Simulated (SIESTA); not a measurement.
SIESTA run on Li2ZrN2 (P-3m1, 5 atoms in the cell): self-consistent single point.

Method: GGA PBEsol, numerical atomic orbitals DZP, PseudoDojo PBEsol standard norm-conserving potentials (rewritten from UPF to PSML) in SIESTA 5.4.2.

The change in words: the bulk crystal; kgrid.MonkhorstPack: 8 8 1 → 23 23 12. Reference geometry, a (001) slab one formula unit thick with vacuum along c:
```yaml
crystal:
  lattice:
    - [3.28815, 0.00000, 0.00000]
    - [-1.64407, 2.84762, 0.00000]
    - [0.00000, 0.00000, 18.18102]
  atoms:
    - { symbol: Li, position: [0.66667, 0.33333, 0.61498] }
    - { symbol: Li, position: [0.33333, 0.66667, 0.38502] }
    - { symbol: Zr, position: [0.00000, 0.00000, 0.50000] }
    - { symbol: N, position: [0.66667, 0.33333, 0.43312] }
    - { symbol: N, position: [0.33333, 0.66667, 0.56688] }
```

Reference input (self-consistent single point, DFT, GGA PBEsol, numerical atomic orbitals DZP, PseudoDojo PBEsol standard norm-conserving potentials (rewritten from UPF to PSML)): XC.functional = GGA; XC.authors = PBEsol; potentials = PseudoDojo PBEsol standard; PAO.BasisSize = DZP; PAO.EnergyShift = 0.01 Ry; MeshCutoff = 300 Ry; kgrid.MonkhorstPack = 8 8 1; OccupationFunction = FD; ElectronicTemperature = 232.09 K; PAO.Polarization.NonPerturbative = true; MaxSCFIterations = 150; SCF.Mixer.Method = Pulay. This run's input differs from it in these lines:

```diff
@@ -15,3 +15,3 @@
     -3.106845809    5.381216238    0.000000000
-     0.000000000    0.000000000   34.357146577
+     0.000000000    0.000000000   10.299217139
 %endblock LatticeVectors
@@ -19,7 +19,7 @@
 %block AtomicCoordinatesAndAtomicSpecies
-     3.106850176    1.793736952   21.129061073  1
-    -0.000002477    3.587479286   13.228085503  1
-     0.000000000    0.000000000   17.178573288  2
-     3.106850176    1.793736952   14.880836040  3
-    -0.000002477    3.587479286   19.476310537  3
+     3.106850176    1.793736952    3.950470718  1
+    -0.000002477    3.587479286    6.348746421  1
+     0.000000000    0.000000000    0.000000000  2
+     3.106850176    1.793736952    8.001461795  3
+    -0.000002477    3.587479286    2.297755344  3
 %endblock AtomicCoordinatesAndAtomicSpecies
@@ -33,5 +33,5 @@
 %block kgrid.MonkhorstPack
-    8   0   0  0.0
-    0   8   0  0.0
-    0   0   1  0.0
+   23   0   0  0.0
+    0  23   0  0.0
+    0   0  12  0.0
 %endblock kgrid.MonkhorstPack
```

Output (repeated stretches shortened):

```
        iscf     Eharris(eV)        E_KS(eV)     FreeEng(eV)     dDmax    Ef(eV) dHmax(eV)
   scf:    1    -2286.941694    -2324.384402    -2324.384402  1.700227 -8.093145 12.261868
   scf:    2    -2337.307344    -2332.263258    -2332.263258  0.124082 -8.300996  5.128519
   scf:    3    -2333.249585    -2333.316601    -2333.316601  0.082196 -7.950981  0.671940
   scf:    4    -2333.325676    -2333.358125    -2333.358125  0.028845 -7.866887  0.923707
   scf:    5    -2333.361362    -2333.376672    -2333.376672  0.038071 -7.938792  0.372287
   [... 3 lines left out ...]
   scf:    9    -2333.383656    -2333.383641    -2333.383641  0.000781 -8.290771  0.001142
   scf:   10    -2333.383641    -2333.383641    -2333.383641  0.000032 -8.290862  0.001861
   scf:   11    -2333.383642    -2333.383641    -2333.383641  0.000045 -8.291526  0.000122
   scf:   12    -2333.383641    -2333.383641    -2333.383641  0.000003 -8.291484  0.000010
SCF Convergence by DM+H criterion
max |DM_out - DM_in|         :     0.0000027147
max |H_out - H_in|      (eV) :     0.0000095660
SCF cycle converged after 12 iterations

Using DM_out to compute the final energy and forces

siesta: E_KS(eV) =            -2333.3836

siesta: E_KS - E_eggbox =     -2333.3836

siesta: Atomic forces (eV/Ang):
     1   -0.000034    0.000020   -0.107770
     2    0.000034   -0.000020    0.107770
     3   -0.000000   -0.000000    0.000000
     4   -0.000131    0.000075   -0.016514
     5    0.000131   -0.000075    0.016514
   Tot   -0.000000   -0.000000    0.000000
   Max    0.107770
   Res    0.039811    sqrt( Sum f_i^2 / 3N )
   Max    0.107770    constrained

Stress tensor Voigt[x,y,z,yz,xz,xy] (kbar):       27.19       27.50       16.63        0.00       -0.01        0.27
   [... lines left out ...]
siesta: FreeEng =     -2333.383641
siesta: Cell volume =         51.031447 Ang**3
siesta:         -23.77380493        -24.67973913  kBar
   [... lines left out ...]
   5  5.802   1.599   0.022   1.454   1.515   1.454  -0.092  -0.144  -0.092
              0.017   0.017   0.016   0.017   0.017

mulliken: Qtot =       28.000

Mulliken Atomic Populations:
Atom #   charge [q] valence [e]  Species
     1     0.033443    2.966557  Li
     2     0.033443    2.966557  Li
     3     1.536379   10.463621  Zr
     4    -0.801632    5.801632  N
     5    -0.801632    5.801632  N
 Total    -0.000000
```

The run converged in 12 iterations. Against the reference slab the free energy falls by 158 meV/atom, the largest force goes from 0.160 to 0.108 eV/Å and the gap on the mesh goes from 1.255 to 1.561 eV.

The starting cell comes from a database of computed structures (which also holds hypothetical and non-ambient phases and stackings), without a prior relaxation at this level. Its lattice was rescaled by up to half a per cent. Values carry the incompleteness of an atom-centred basis.

Cost on one core of a shared machine: roughly 4 min.
